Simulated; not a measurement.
Structure of liquid or glassy (it is in mid-quench) IGZO (In7Ga9Zn12O35) (periodic cell): The frame is taken from the quench, at a set temperature of 1667 K (mean kinetic temperature of the ramp that ends there 1899 K), run with the CHGNet potential and a short-range wall. O atoms were pushed apart under 1.9 Å during the dynamics, to hinder bonds among them. The volume is set by the preparation, not predicted. It is a model cell: composition and starting density were chosen by hand, and all elements were melted together. Formal charges leave 2 electrons over. The stretch lasted under a few ps.

```
CELL_PARAMETERS angstrom
      9.23458     0.00000     0.00000
      0.00000     9.23458     0.00000
      0.00000     0.00000     9.23458
ATOMIC_POSITIONS crystal
  In 0.26729 0.00143 0.85309
  In 0.12612 0.22471 0.60538
  In 0.02235 0.92520 0.37816
  In 0.30409 0.94209 0.43495
  In 0.12159 0.14520 0.18007
  In 0.84065 0.00404 0.97057
  In 0.02137 0.80044 0.71288
  Ga 0.46517 0.62213 0.93457
  Ga 0.67310 0.03812 0.30428
  Ga 0.31301 0.46593 0.15892
  Ga 0.69491 0.00303 0.61739
  Ga 0.17825 0.59315 0.50771
  Ga 0.50138 0.21135 0.02491
  Ga 0.04077 0.35022 0.92704
  Ga 0.82487 0.64665 0.93742
  Ga 0.61025 0.43374 0.27755
  Zn 0.13978 0.70983 0.01695
  Zn 0.78972 0.72615 0.26485
  Zn 0.98440 0.50097 0.20825
  Zn 0.44773 0.25237 0.36034
  Zn 0.24398 0.48080 0.81654
  Zn 0.45526 0.73584 0.27767
  Zn 0.46940 0.61408 0.55806
  Zn 0.87427 0.28709 0.44790
  Zn 0.83008 0.55592 0.56752
  Zn 0.75407 0.37348 0.77518
  Zn 0.45977 0.27337 0.66080
  Zn 0.57250 0.83901 0.81931
  O  0.59465 0.22870 0.22391
  O  0.74500 0.88385 0.43200
  O  0.08564 0.90602 0.94759
  O  0.67884 0.16537 0.91491
  O  0.32198 0.73408 0.47192
  O  0.07670 0.18215 0.81004
  O  0.51489 0.99093 0.70773
  O  0.17988 0.47509 0.99771
  O  0.14216 0.63010 0.73305
  O  0.82795 0.00272 0.20924
  O  0.94032 0.38137 0.65972
  O  0.83212 0.66483 0.73785
  O  0.86432 0.44164 0.96259
  O  0.79915 0.48035 0.35205
  O  0.31241 0.26069 0.18488
  O  0.12604 0.99251 0.57176
  O  0.46953 0.66962 0.76127
  O  0.97869 0.71835 0.49489
  O  0.27755 0.43011 0.57710
  O  0.03180 0.18223 0.41369
  O  0.16189 0.52330 0.31090
  O  0.68938 0.15998 0.48382
  O  0.60860 0.43790 0.61685
  O  0.87380 0.94914 0.73564
  O  0.34185 0.15504 0.51909
  O  0.18410 0.93872 0.21421
  O  0.94451 0.67951 0.09996
  O  0.35874 0.21438 0.87510
  O  0.70552 0.82996 0.96695
  O  0.35579 0.76487 0.02687
  O  0.49963 0.92818 0.31769
  O  0.97982 0.29704 0.12039
  O  0.63223 0.63948 0.22620
  O  0.44679 0.51162 0.37493
  O  0.47698 0.45277 0.04453
```

These are PBE, scalar-relativistic without spin-orbit coupling (plane waves to 420 eV, PAW) values and carry that method's errors. Sampling: the zone centre alone; Fermi-Dirac width 0.1 eV; no spin polarisation.

What static pressure (without the ions' kinetic part) does the frame have on this sampling and cutoff?

6.99 GPa

Give the DFT forces beside those of the CHGNet potential, and the mean absolute difference of the components.


```tsv
atom	Fx	Fy	Fz	Fx CHGNet	Fy CHGNet	Fz CHGNet
In1	0.00	0.83	-0.19	-0.24	0.90	-0.09
In2	1.04	1.47	-0.57	1.10	1.60	-0.24
In3	-4.87	-0.75	0.38	-3.73	-0.46	0.41
In4	2.51	3.06	0.41	1.79	2.67	0.25
In5	-0.63	1.00	0.59	-0.74	0.75	0.11
In6	0.64	1.28	-0.53	0.62	1.02	-0.53
In7	-0.64	1.32	-0.78	-0.37	1.37	-0.52
Ga8	0.01	-0.95	4.86	-0.28	-0.76	4.05
Ga9	-2.09	-0.16	2.95	-2.08	-0.22	2.78
Ga10	-1.96	-0.53	2.97	-1.86	-0.25	2.70
Ga11	2.07	-0.60	-1.19	1.79	-0.64	-0.97
Ga12	-1.57	-0.15	-0.41	-1.39	-0.16	-0.26
Ga13	1.13	1.04	-0.89	0.76	0.68	-0.84
Ga14	-2.78	-2.39	-0.04	-2.21	-2.00	-0.31
Ga15	-0.42	-0.14	-0.18	-0.34	-0.15	-0.34
Ga16	2.34	3.16	-0.18	1.59	2.81	0.04
Zn17	0.62	1.14	0.59	0.82	0.90	0.46
Zn18	2.97	2.59	1.49	2.77	2.44	1.31
Zn19	-0.87	-1.14	0.54	-0.69	-1.19	0.32
Zn20	-2.80	-0.88	2.29	-2.43	-0.48	2.05
Zn21	1.92	-0.51	-4.41	1.93	-0.75	-4.00
Zn22	0.34	-0.79	-1.17	0.22	-0.97	-0.90
Zn23	1.22	-1.74	1.11	1.16	-1.62	1.13
Zn24	-2.85	1.29	0.38	-2.70	1.37	0.37
Zn25	0.05	-0.36	-0.92	-0.04	-0.27	-0.86
Zn26	-0.13	-0.51	0.29	-0.23	-0.60	0.36
Zn27	0.42	0.29	-0.04	0.34	0.43	0.12
Zn28	0.59	0.67	0.13	0.38	0.26	0.13
O29	0.70	0.22	-1.68	1.08	0.43	-1.77
O30	0.84	-0.30	1.31	0.88	-0.09	1.48
O31	-0.40	-0.17	-0.84	-0.75	-0.21	-1.02
O32	-0.72	0.65	0.45	-0.54	1.18	0.51
O33	-0.09	-0.93	0.25	-0.20	-0.62	0.21
O34	0.17	0.37	2.87	0.34	0.21	2.80
O35	-0.58	0.32	-0.76	0.01	0.25	-0.95
O36	0.27	1.34	1.95	0.13	0.96	2.24
O37	1.19	-0.27	-0.44	1.22	-0.29	-0.47
O38	3.90	-0.54	-3.16	3.63	-0.33	-3.14
O39	-0.48	-0.36	-1.19	-0.74	-0.23	-1.28
O40	-1.01	0.03	1.57	-0.97	-0.01	1.93
O41	-2.20	1.54	-1.92	-2.02	1.64	-2.16
O42	1.07	-1.55	0.72	1.25	-1.89	1.04
O43	1.02	0.03	-0.18	1.29	0.09	-0.22
O44	0.47	-2.44	1.48	0.25	-2.45	1.06
O45	-0.08	0.37	-3.60	0.08	0.43	-3.22
O46	1.93	-0.70	-1.18	1.79	-0.74	-1.26
O47	-0.41	-0.73	2.43	-0.58	-1.04	2.61
O48	0.89	-1.27	-2.88	0.81	-1.26	-2.86
O49	0.53	0.07	-1.29	0.45	0.03	-1.23
O50	0.19	0.18	0.11	0.14	0.19	0.02
O51	-0.01	-0.78	1.17	0.07	-0.84	1.21
O52	-3.33	3.19	0.13	-3.65	3.13	-0.10
O53	1.12	0.87	-0.47	1.16	0.83	-0.36
O54	0.05	-0.42	1.57	0.03	-0.33	1.91
O55	0.01	0.58	0.59	-0.14	0.75	0.43
O56	0.96	-0.11	-0.09	0.97	0.17	-0.11
O57	-0.09	-2.51	0.74	0.12	-2.15	0.83
O58	-0.17	-0.93	0.35	-0.10	-1.02	0.15
O59	-0.82	1.62	-0.38	-0.99	1.64	-0.49
O60	0.87	-0.93	-0.09	0.90	-1.03	0.53
O61	-3.33	-1.77	-2.47	-3.34	-1.62	-2.39
O62	0.24	-2.11	-2.08	0.59	-2.06	-2.34
O63	1.03	-0.09	-0.47	0.89	-0.40	-0.32
```
(forces in eV/Å)
Mean absolute difference 0.181 eV/Å against an r.m.s. DFT component of 1.48 eV/Å.
